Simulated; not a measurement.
**BeNi, thickness series**

The reference is BeNi in the CsCl type structure (space group Pm-3m, No. 221; non-magnetic; a cell from a computed database, its experimental status unchecked).

```
CELL_PARAMETERS angstrom
      2.58322     0.00000     0.00000
      0.00000     2.58322     0.00000
      0.00000     0.00000     2.58322
ATOMIC_POSITIONS crystal
  Be 0.00000 0.00000 0.00000
  Ni 0.50000 0.50000 0.50000
```

Cartesian axes are those of the cell as printed.

Free-standing slabs (2 atom(s) a layer) normal to [110] with 15 Å of vacuum; in-plane cell held at bulk.

All numbers come from PBEsol, PAW, 420 eV (no spin-orbit coupling).

Notes on the quantities. excess energy per area of both faces: slab less bulk energy over the cell's area: twice a surface energy; uncertain by up to 0.2 J/m²; layer's space group: with vacuum.

| variant | excess energy per area of both faces | shortest interatomic distance | layer's space group | thickness between the outermost nuclei |
|---|---|---|---|---|
| base | – | 223.7 pm | – | – |
| 1 layer | – | 223.7 pm | Pmmm (No. 47) | – |
| 2 layers | 5.3 J/m² | [?] | Pmma (No. 51) | 1.89 Å |
| 3 layers | 5.2 J/m² | 218.3 pm | Pmmm (No. 47) | 3.67 Å |
| 4 layers | 5.3 J/m² | [?] | Pmma (No. 51) | 5.60 Å |
| 5 layers | 5.2 J/m² | 218.0 pm | Pmmm (No. 47) | 7.41 Å |
| 6 layers | 5.2 J/m² | 218.1 pm | Pmma (No. 51) | 9.24 Å |
| 7 layers | 5.2 J/m² | 218.1 pm | Pmmm (No. 47) | 11.08 Å |

Some entries are withheld; estimate them.


- 2 layers, shortest interatomic distance: 220.3 pm
- 4 layers, shortest interatomic distance: 219.4 pm

Slab and bulk use different k-meshes, which limits the precision of the excess energy. No phonon test of stability was made. Starting moments died away, wholly or in part, for the base; another magnetic solution may exist. All final runs are without spin polarisation. BeNi has a high density of states at the Fermi level and may be magnetic at this level.
